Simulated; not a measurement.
System: antifluorite Li₂Se. Method: rVV10 (plane waves, PAW).

Numerical settings: plane-wave cutoff 520 eV, 10×10×10 k mesh, Fermi–Dirac smearing 0.01 eV, scalar-relativistic PAW data made under PBE.

Computed at the level's own relaxed cell.

Problem. Give the computed lattice constant a, smallest direct gap on the k points sampled, pressure derivative B′ of the bulk modulus and bulk modulus.

Solution. 
* **lattice constant a**: 6.011 Å
* **smallest direct gap on the k points sampled**: 3.24 eV
* **pressure derivative B′ of the bulk modulus**: 3.9
* **bulk modulus**: 34.1 GPa

Measured, for comparison: lattice constant a 6.002 Å (temperature not stated, not corrected to a static lattice; as tabulated in Syrotyuk et al. (2015), arXiv:1510.06546). Computed (rounded) less measured: lattice constant a +0.1 %.

Spin–orbit coupling is not included.

It cost about 60 core-seconds (a rough figure) of CPU time.

The program is an electronic-structure code.
